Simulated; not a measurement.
Electronic density of states of amorphous Si30N41Y, density 3.00 g/cm³, on a 2×2×2 Γ-centred mesh with a Gaussian width of 0.1 eV; energies count from the Fermi level, whose place inside the gap is arbitrary. Cell and mesh are small, so fine structure isn't converged. The numbers are results of PBE, scalar-relativistic without spin-orbit coupling (plane waves to 420 eV, PAW), not measurements. Sampling: a 2×2×2 Γ-centred mesh; Fermi-Dirac width 0.02 eV; no spin polarisation. At PBE the levels at the filled edge of the gap are localised (band-tail or defect states), and the nearest spread-out levels lie 2.6 eV apart at the zone centre.

It comes from a melt-quench run on a machine-learned potential (CHGNet), relaxed afterwards by DFT. N atoms were pushed apart under 1.9 Å during the dynamics, to hinder bonds among them. The hot cell started wider than the set density and was brought back towards it in steps. It is the lowest in DFT energy of 2 quenches. It is a model cell: composition and starting density were chosen by hand, and all elements were melted together. No dispersion term was used. Its density started from a set value of 3.06 and ended at 3.00 g/cm³. The simulated quench (nominally 450 K/ps over its main leg) is rapid and tends to freeze in more defects than a deposited or slowly cooled glass has. Values belong to this one cell and scatter from quench to quench. The volume was free in the relaxation, at fixed shape. Stress components on the final sampling reach 3.7 GPa. Cycles of charging lowered its energy after that relaxation.

```
E - EF (eV)  states/(eV atom)
-----------  ----------------
-12.00                   0.00
-11.90                   0.00
-11.80                   0.00
-11.70                   0.00
-11.60                   0.00
-11.50                   0.00
-11.40                   0.00
-11.30                   0.01
-11.20                   0.06
-11.10                   0.14
-11.00                   0.19
-10.90                   0.19
-10.80                   0.19
-10.70                   0.20
-10.60                   0.24
-10.50                   0.20
-10.40                   0.16
-10.30                   0.15
-10.20                   0.16
-10.10                   0.25
-10.00                   0.24
-9.90                    0.21
-9.80                    0.23
-9.70                    0.22
-9.60                    0.24
-9.50                    0.23
-9.40                    0.21
-9.30                    0.22
-9.20                    0.24
-9.10                    0.23
-9.00                    0.22
-8.90                    0.23
-8.80                    0.24
-8.70                    0.27
-8.60                    0.29
-8.50                    0.25
-8.40                    0.21
-8.30                    0.23
-8.20                    0.26
-8.10                    0.32
-8.00                    0.32
-7.90                    0.29
-7.80                    0.33
-7.70                    0.36
-7.60                    0.32
-7.50                    0.34
-7.40                    0.36
-7.30                    0.34
-7.20                    0.36
-7.10                    0.36
-7.00                    0.35
-6.90                    0.38
-6.80                    0.40
-6.70                    0.40
-6.60                    0.44
-6.50                    0.45
-6.40                    0.47
-6.30                    0.47
-6.20                    0.46
-6.10                    0.42
-6.00                    0.42
-5.90                    0.44
-5.80                    0.41
-5.70                    0.44
-5.60                    0.49
-5.50                    0.46
-5.40                    0.49
-5.30                    0.47
-5.20                    0.46
-5.10                    0.48
-5.00                    0.46
-4.90                    0.43
-4.80                    0.45
-4.70                    0.42
-4.60                    0.42
-4.50                    0.45
-4.40                    0.44
-4.30                    0.43
-4.20                    0.45
-4.10                    0.44
-4.00                    0.41
-3.90                    0.39
-3.80                    0.37
-3.70                    0.42
-3.60                    0.47
-3.50                    0.44
-3.40                    0.45
-3.30                    0.47
-3.20                    0.47
-3.10                    0.47
-3.00                    0.41
-2.90                    0.41
-2.80                    0.47
-2.70                    0.48
-2.60                    0.45
-2.50                    0.42
-2.40                    0.40
-2.30                    0.36
-2.20                    0.33
-2.10                    0.35
-2.00                    0.32
-1.90                    0.27
-1.80                    0.30
-1.70                    0.24
-1.60                    0.17
-1.50                    0.20
-1.40                    0.21
-1.30                    0.20
-1.20                    0.18
-1.10                    0.13
-1.00                    0.05
-0.90                    0.01
-0.80                    0.00
-0.70                    0.00
-0.60                    0.00
-0.50                    0.00
-0.40                    0.00
-0.30                    0.00
-0.20                    0.00
-0.10                    0.00
0.00                     0.00
0.10                     0.00
0.20                     0.00
0.30                     0.00
0.40                     0.00
0.50                     0.00
0.60                     0.00
0.70                     0.00
0.80                     0.00
0.90                     0.00
1.00                     0.02
1.10                     0.01
1.20                     0.02
1.30                     0.07
1.40                     0.13
1.50                     0.15
1.60                     0.11
1.70                     0.04
1.80                     0.00
1.90                     0.00
2.00                     0.02
2.10                     0.07
2.20                     0.16
2.30                     0.22
2.40                     0.25
2.50                     0.28
2.60                     0.28
2.70                     0.28
2.80                     0.32
2.90                     0.29
3.00                     0.30
3.10                     0.33
3.20                     0.36
3.30                     0.37
3.40                     0.40
3.50                     0.38
3.60                     0.38
3.70                     0.36
3.80                     0.35
3.90                     0.35
4.00                     0.35
4.10                     0.39
```

The level gap on this mesh is 2.08 eV; the broadening fills part of it in the curve.
